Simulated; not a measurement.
Take SnS in the GeS type structure (space group Pnma, No. 62; layered, stacked along the Cartesian x axis) as the base.

SnS has the orthorhombic space group Pnma (No. 62), Pearson symbol oP8. Conventional cell: a = 11.1836 Å, b = 3.9570 Å, c = 4.4415 Å, α = β = γ = 90.00°. Sn on 4c sees 3 S at 2.636–2.643 Å (trigonal pyramidal). S on 4c sees 3 Sn at 2.636–2.643 Å (trigonal pyramidal). (Neighbours: up to the widest gap in distance over summed covalent radii, below 1.35, at either atom; cation-cation and far metal-metal contacts left out.)

Calculations: r2SCAN+rVV10, PAW, 500 eV (spin-orbit coupling left out).

Base values:

- Volume per atom = 24.57 Å³

The change: a hydrostatic pressure of 2.1 GPa.

**Question.** What does the calculation give for the volume per atom after the change?

**Answer.** The volume per atom drops by 1.34 Å³ (24.57 Å³ → 23.23 Å³).

Load acts through the strain it causes; cell and atoms are relaxed under it. Stability against distortions was not tested.
